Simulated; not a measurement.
Si vacancy (V_Si) in HfSiO4 (I4_1/amd): one set of geometries, relaxed with PBE, evaluated (PAW, plane waves to 420 eV, 500 eV under r2SCAN) with PBE, r2SCAN.

Set-up: 96-site cell; 2×2×2 shifted k-points; start: the Si site; charged states image-corrected; no spin–orbit coupling; corrections pass 1 eV, so highly charged states may be off by several tenths; flagged in the runs: a doubtful potential alignment, a host whose relaxation on this sampling wasn't shown to rest, a strain field that reaches the edge of the cell.

```json
[
 {"quantity": "host gap (eV)", "PBE": "5.31", "r2SCAN": "5.87"},
 {"quantity": "ε(−2/−3) above the VBM (eV)", "PBE": "1.34", "r2SCAN": "1.69"},
 {"quantity": "ε(−3/−4) above the VBM (eV)", "PBE": "1.57", "r2SCAN": "1.90"},
 {"quantity": "largest moment on one atom at charge −2 (μB)", "PBE": "0.61", "r2SCAN": "0.71"},
 {"quantity": "largest moment on one atom at charge −3 (μB)", "PBE": "0.59", "r2SCAN": "0.70"}
]
```

PBE narrows the gap by 0.56 eV against r2SCAN, the highest level run, and puts the levels shown 0.34 eV lower above the valence-band maximum on average (from the rounded values).

The program is an electronic-structure code.
